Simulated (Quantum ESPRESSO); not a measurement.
# Convergence test for a (001) slab of Ni3Al (cut from a parent of space group no. 221; 12 atoms in the cell)

```
AlNi3
1.0
    3.65247     0.00000     0.00000
    0.00000     3.65247     0.00000
    0.00000     0.00000    18.92500
Al Ni
3 9
Direct
  0.00000   0.00000   0.35852
  0.00000   0.00000   0.54716
  0.00000   0.00000   0.73580
  0.00000   0.50000   0.26420
  0.50000   0.00000   0.26420
  0.50000   0.50000   0.35852
  0.00000   0.50000   0.45284
  0.50000   0.00000   0.45284
  0.50000   0.50000   0.54716
  0.00000   0.50000   0.64148
  0.50000   0.00000   0.64148
  0.50000   0.50000   0.73580
```
Moments meant for the start (each program seeds them in its own way; μB, in the order of the atoms Al Al Al Ni Ni Ni Ni Ni Ni Ni Ni Ni): 0.0 0.0 0.0 2.0 2.0 2.0 2.0 2.0 2.0 2.0 2.0 2.0.

Level of theory: PBE, PSlibrary PAW (PBE) pseudopotentials (plane waves; Quantum ESPRESSO).

The starting cell has typed, rounded lattice constants, without a prior relaxation at this level. The slab is cut from that crystal, and its faces are unrelaxed. Its lattice was rescaled in the plane by a random factor within 2.5 % of one. The moments shrank to a small part of their start, a low-spin state that need not be the lowest. The two faces of this cut differ, and no dipole correction was used. Without a gap this mesh is coarse (it stands for a supercell whose shortest in-plane vector is 18 Å).

Held fixed: ecutwfc = 50 Ry; ecutrho = 300 Ry; occupations = smearing; smearing = cold; degauss = 0.0073499 Ry; nspin = 2; mixing_mode = local-TF; potentials = {Al: Al.pbe-n-kjpaw_psl.1.0.0.UPF, Ni: Ni.pbe-n-kjpaw_psl.1.0.0.UPF}; K_POINTS = automatic 5 5 1 0 0 0; conv_thr = 1e-09 Ry; mixing_beta = 0.3.

ΔF is the free energy per atom less that of the last row (18.0).

| vacuum between outermost atoms (Å) | ΔF (meV/atom) | largest force (eV/Å) | size of the net moment (μB/atom) | plane waves | iterations |
|---|---|---|---|---|---|
| 3.0 | -97.8 | 0.451 | 0.19 | 6435 | 30 |
| 4.0 | -21.0 | 0.365 | 0.19 | 6969 | 27 |
| 5.0 | -3.9 | 0.573 | 0.21 | 7503 | 27 |
| 6.0 | -1.14 | 0.622 | 0.21 | 8056 | 30 |
| 8.0 | -0.07 | 0.615 | 0.20 | 9105 | 32 |
| 10.0 | -0.06 | 0.608 | 0.20 | 10196 | 32 |
| 12.0 | -0.06 | 0.610 | 0.20 | 11274 | 34 |
| 15.0 | -0.01 | 0.610 | 0.20 | 12896 | 34 |
| 18.0 | 0.00 | 0.607 | 0.20 | 14493 | 39 |

Largest force within 0.005 eV/Å of the last row: from vacuum between outermost atoms (Å) = 10.0 on; the one before it is off by 0.0078 eV/Å. The value it settles on is 0.607 eV/Å at this level of theory and with the other settings as held.

Energy within 2 meV/atom of the last row: from vacuum between outermost atoms (Å) = 6.0 on; the one before it is off by 3.9 meV/atom.

Left out of this page: 1 run of the series outside the window shown, repeating another row's setting, or not comparable.
